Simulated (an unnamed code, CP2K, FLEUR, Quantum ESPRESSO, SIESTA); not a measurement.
One structure in several programs: PdIn (P1, 2 atoms in the cell)

Self-consistent single point.

```yaml
crystal:
  lattice:
    - [3.25000, 0.00000, 0.00000]
    - [0.00000, 3.25000, 0.00000]
    - [0.00000, 0.00000, 3.25000]
  atoms:
    - { symbol: In, position: [0.50130, 0.49836, 0.49347] }
    - { symbol: Pd, position: [0.99870, 0.00164, 0.00653] }
```

All programs got the same cell, k-point mesh and kind of occupations (in the unnamed code's words: kpoints.mp_grid.grid = 8 8 8; scf.occupations.method = gaussian; scf.occupations.width = 0.01 Ry); potentials, basis and cutoffs are each program's usual ones.

```json
[
 {"code": "Quantum ESPRESSO", "model": "PBE, GBRV 1.5 ultrasoft (PBE) pseudopotentials", "pressure (GPa)": "5.41", "largest force (eV/Å)": "0.205", "k-points": "260", "cutoff": "40 Ry"},
 {"code": "CP2K", "model": "PBE, GPW, DZVP-MOLOPT-SR-GTH basis, GTH-PBE potentials (GTH_POTENTIALS)", "pressure (GPa)": "7.99", "largest force (eV/Å)": "0.225", "k-points": "260", "cutoff": "grid 500 Ry"},
 {"code": "unnamed code", "model": "PBE, PAW files", "pressure (GPa)": "6.50", "largest force (eV/Å)": "0.208", "k-points": "260", "cutoff": "default"},
 {"code": "FLEUR", "model": "PBE, all-electron FLAPW (FLEUR), scalar-relativistic valence", "pressure (GPa)": "–", "largest force (eV/Å)": "0.212", "k-points": "260", "cutoff": "Kmax 4.1 1/bohr"},
 {"code": "SIESTA", "model": "GGA PBE, numerical atomic orbitals DZP, PseudoDojo PBE standard norm-conserving potentials (rewritten from UPF to PSML)", "pressure (GPa)": "6.21", "largest force (eV/Å)": "0.225", "k-points": "296", "cutoff": "grid 300 Ry"}
]
```

A dash marks a value that a program does not give, or that is left out as unsure.

The spread over the programs that give each value: pressure within 2.58 GPa; largest force within 0.020 eV/Å.

The starting cell has typed, rounded lattice constants, without a prior relaxation at this level. Its atoms were displaced at random from the sites of space group no. 221. On the unnamed code's run: Spin polarisation is off. In the base run, with a pressure of about 7 GPa the cell is away from its equilibrium volume at this level.

Problem. Why do the programs differ, and what cannot be compared?

Solution. Differences of this kind can come from the potentials, where these differ, and from what each basis and cutoff leave unconverged. The valence holds different numbers of electrons (Quantum ESPRESSO 29, CP2K 31, the unnamed code 31, FLEUR 29, SIESTA 31). The zero of total energies and Fermi levels follows the potentials and each program's conventions, so they are not compared here. CP2K and SIESTA use small atom-centred bases, whose incompleteness enters pressures, forces and empty levels differently from a plane-wave cutoff. FLEUR treats all electrons, but the usual bases taken here (sphere radii, linearisation, local orbitals, empty states) were not tested for convergence, so the values are no reference for the others. The unnamed code's pressure is given at a fixed set of plane waves, as the other plane-wave codes print theirs; with its correction for the finite basis it is 6.56 GPa. The unnamed code's smearing width was typed in Ry to four decimals, so it matches the others to a few per cent. The programs reduce the same mesh by symmetry to different extents, which changes the work and not the result. In the pressure, CP2K (by 2.03) lies more than 1 GPa from the median of the plane-wave programs.

Left out of this page: ABINIT (with a known weakness of the program); GPAW (unsound by tests on forces, stress, charge or solver warnings); Elk (not drawn, or without a comparable value).

Keys are those of the unnamed code.
